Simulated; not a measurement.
The reference is CoSi (space group P2_13, No. 198; a = 4.431 Å; non-magnetic). Axes: x, y, z lie along the cube axes.

Computed with PBE, no spin-orbit coupling, earlier PAW set.

Strains are applied to the cell and any free atomic positions relax.

One change was made to it. Results:

| quantity | base | after |
|---|---|---|
| energy relative to the base (free energy F) | 0 meV/atom | +43 meV/atom |
| band gap | zero | zero |

Problem. What was done to the base?
(A) uniaxial strain ε_zz = −0.58 %
(B) uniaxial strain ε_xx = −5.35 %
(C) uniaxial strain ε_xx = +3.67 %

Solution. B, uniaxial strain ε_xx = −5.35 %. For comparison, the energy relative to the base in the other runs: uniaxial strain ε_zz = −0.58 % gives +0.4 meV/atom; uniaxial strain ε_xx = +3.67 % gives +15 meV/atom.

Whether these cells are dynamically stable was not tested. Seeded moments were not kept for the base. The final runs are not spin-polarised. A zero or small gap of CoSi can be the functional's error rather than a property of the material.
